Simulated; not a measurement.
Consider SrTe in the rock salt structure (space group Fm-3m, No. 225; a = 6.719 Å). Axes: x, y, z lie along the cube axes.

Computed with PBE/PAW, no SOC.

Perturbation: an isotropic linear strain of +1.00 %, atoms relaxed at fixed cell.

Question: Predict the stress tensor and what it implies for the stiffness.

Answer: Stress of the strained cell less that of the base (GPa, compression positive):
```
  -0.91    0.00    0.00
   0.00   -0.91    0.00
   0.00    0.00   -0.91
```

Then B = −ΔP/(ΔV/V₀) with ΔV/V₀ = 0.0303 gives secant stiffness values (nonlinear terms included at this strain): B ≈ 30 GPa.

Whether these cells are dynamically stable was not tested.
